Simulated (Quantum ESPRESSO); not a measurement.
# Several settings converged on Sn (I4_1/amd, 2 atoms in the cell)

```
CELL_PARAMETERS angstrom
     -2.92374     2.92374     1.59477
      2.92374    -2.92374     1.59477
      2.92374     2.92374    -1.59477
ATOMIC_POSITIONS crystal
  Sn 0.25000 0.75000 0.50000
  Sn 0.00000 0.00000 0.00000
```

Base method: PBE, SSSP 1.1.2 efficiency (PBE) pseudopotentials (plane waves; Quantum ESPRESSO).

Base settings: ecutwfc = 40 Ry; ecutrho = 320 Ry; occupations = smearing; smearing = gauss; degauss = 0.0073499 Ry; potentials = {Sn: Sn_pbe_v1.uspp.F.UPF}; K_POINTS = automatic 5 5 5 0 0 0; conv_thr = 1e-10 Ry.

The count of work is k-points × plane waves × bands × iterations; it is no time. Core times come from one kind of shared machine, to one figure; runs under 30 s give none.

**Zone-centre phonons against the cutoff**

In this ladder: ph.x.tr2_ph = 1e-14; ph.x.fildyn = dyn.G; dynmat.x.fildyn = dyn.G; dynmat.x.asr = crystal. Moved along: ecutrho.

The mesh stays at the base's, so the ladder's end is converged at best in this setting alone.

Frequencies are those of the unrelaxed cell, without the LO-TO term of polar crystals.

Only quantities that move along the ladder and can be compared are tabulated.

| ecutwfc | highest zone-centre frequency (cm⁻¹) |
|---|---|
| 20 Ry | 93.4 |
| 24 Ry | 90.1 |
| 28 Ry | 90.2 |
| 34 Ry | 90.3 |
| 40 Ry | 90.5 |
| 60 Ry | 90.5 |

Coarsest ecutwfc that holds the highest zone-centre frequency within 2 cm⁻¹ of the last step, with all finer ones: 24 Ry; the step before is off by 2.9 cm⁻¹.

**Zone-centre phonons against the SCF threshold**

In this ladder: ph.x.tr2_ph = 1e-14; ph.x.fildyn = dyn.G; dynmat.x.fildyn = dyn.G; dynmat.x.asr = crystal.

The mesh stays at the base's, so the ladder's end is converged at best in this setting alone.

Frequencies are those of the unrelaxed cell, without the LO-TO term of polar crystals.

Only quantities that move along the ladder and can be compared are tabulated.

| conv_thr | highest zone-centre frequency (cm⁻¹) | core time / last (rough) |
|---|---|---|
| 7.3e-05 Ry | 88.5 | 0.6 |
| 7.3e-07 Ry | 88.5 | 1 |
| 7.3e-09 Ry | 89.6 | 0.7 |
| 7.3e-11 Ry | 90.5 | 0.8 |
| 7.3e-13 Ry | 90.4 | 1 |

Coarsest conv_thr that holds the highest zone-centre frequency within 1 cm⁻¹ of the last step, with all finer ones: 7.3e-09 Ry; the step before is off by 1.9 cm⁻¹.

**The size of a vacancy's supercell**

On Sn (I4_1/amd, 4 atoms in the cell), and larger cells.

Steps: 2 x 1 x 1 supercell, one Sn atom taken out, nothing relaxed; 2 x 2 x 1 supercell, one Sn atom taken out, nothing relaxed; and so on, with the mesh thinned in proportion.

Only quantities that move along the ladder and can be compared are tabulated.

```csv
atoms,unrelaxed vacancy energy (eV),count of work / last,core time / last (rough)
4,0.920,0.37,0.3
8,0.793,0.67,0.3
16,0.466,1.0,1
```

Smallest size that holds the unrelaxed vacancy energy within 0.1 eV: not settled: the last two steps still differ by 0.33 eV, over half the tolerance, so the ladder does not show it.

On the base run: the starting cell has typed, rounded lattice constants, without a prior relaxation at this level. Its lattice was rescaled by up to half a per cent. Without a gap this mesh is coarse (it stands for a supercell whose shortest vector is 16 Å).
